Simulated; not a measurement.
Ru vacancy + Co on the Ru site in hcp Ru

These are PBE, PAW (plane waves to 420 eV) values and carry that method's errors. Cell and caveats: 48-site cell; 4×4×4 shifted k-points; start: the Ru site; Ru 2.66 Å away; no Hubbard U; not converged in cell size; the relaxation kept the symmetry of the starting site; relaxed from one start, so a lower configuration may exist; flagged in the runs: a host that isn't quite at rest in this cell.

Neighbours after relaxation, in Å: of the emptied site: Ru 2.61, Ru 2.61, Ru 2.63, Ru 2.64, Ru 2.64, Co 2.68, Ru 2.68, Ru 2.68 (the shell may go on); of the Co atom: Ru 2.61, Ru 2.63, Ru 2.63, Ru 2.64, Ru 2.64, Ru 2.66, Ru 2.66, Ru 2.71 (the shell may go on).

Formation energies E_f are those of the neutral cell. Chemical conditions: host crystal and elements as references (Δμ(Ru) = 0.00 eV, Δμ(Co) = 0.00 eV; Co taken from its element, since no compound that bounds it was computed at this level; only phases computed here count, gases as isolated molecules at 0 K). Reference phases: Co: hcp Co, ferromagnetic, Ru: hcp Ru.

| charge | moment (μB) | largest move off a lattice site (Å) | E_f, host crystal and elements as references (eV) |
|---|---|---|---|
| 0 | 0.83 | 0.06 | 3.09 |

The host is a metal, so a fractional moment is normal and there are no charge transition levels.

Starting moments that weren't kept: charge 0 began with 2 μB and ended with 0.8.

Flagged in the runs: a host that isn't quite at rest in this cell.

All states together cost roughly 3 core-hours.
